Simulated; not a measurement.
**Element substitutions in SiC**

Base system: SiC in the wurtzite structure (space group P6_3mc, No. 186; a = 3.0755 Å, c = 5.0486 Å).

Each row replaces one element on all its sites; cell and atoms are relaxed.

Calculations: Kohn–Sham DFT with the r2SCAN functional, run with PAW and 500 eV plane waves, scalar-relativistic without spin-orbit coupling, earlier PAW set.

```json
[
 {"variant": "base", "band gap": "2.65 eV", "density": "3.22 g/cm³", "shortest interatomic distance": "1.883 Å"},
 {"variant": "C → Be", "band gap": "zero", "density": "2.03 g/cm³", "shortest interatomic distance": "[?]"},
 {"variant": "Si → Pb", "band gap": "zero", "density": "9.80 g/cm³", "shortest interatomic distance": "2.290 Å"},
 {"variant": "C → S", "band gap": "[?]", "density": "2.14 g/cm³", "shortest interatomic distance": "[?]"}
]
```

Task: What belongs in the blanks?

Result: 
- C → Be, shortest interatomic distance: 2.231 Å
- C → S, band gap: 0.28 eV
- C → S, shortest interatomic distance: 2.259 Å

With Pb present, leaving out spin-orbit coupling can change the band edges. Whether these cells are dynamically stable was not tested. As relaxed here, BeSi, PbC and SiS are hypothetical phases, not in the database extracts checked. The final runs are not spin-polarised. BeSi (to P6_3/mmc) and SiS changed shape or symmetry markedly on relaxing and may have left the parent's structure type. A zero or small gap of PbC and SiS can be the functional's error rather than a property of the material.
